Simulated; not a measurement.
Start from PbTiO₃ (space group P4mm, No. 99; a = 3.8604 Å, c = 4.2601 Å). Axes: x, y, z lie along a, b, c of the conventional cell.

Method: PBEsol, no spin-orbit coupling.

Base values:

| Property | Result |
|---|---|
| Smallest direct gap | 2.36 eV |
| Band gap | 1.70 eV |

One thing is altered: the cell is stretched by 3.84 % along y with no lateral relaxation; the atoms relax in the strained cell.

**Question.** How does this affect the energy relative to the base?

**Answer.** The energy grows by 13 meV/atom.

**Question.** How does this affect the smallest direct gap?

**Answer.** The smallest direct gap drops by 0.07 eV (2.36 eV → 2.29 eV).

**Question.** What does the calculation give for the band gap after the change?

**Answer.** The band gap goes up by 0.02 eV (1.70 eV → 1.72 eV).

**Question.** What does the calculation give for the hole mass after the change?

**Answer.** The hole mass comes out as 0.29 mₑ along x, 0.65 mₑ along y, 0.86 mₑ along z (at X).

**Question.** Predict the new largest internal atomic displacement.

**Answer.** The largest internal atomic displacement amounts to 0.043 Å.

Spin-orbit coupling, missing from the scalar runs, can matter with Pb. Masses are band curvatures over ±0.01 Å⁻¹ around the edge. Stability against distortions was not tested. The final runs are not spin-polarised.
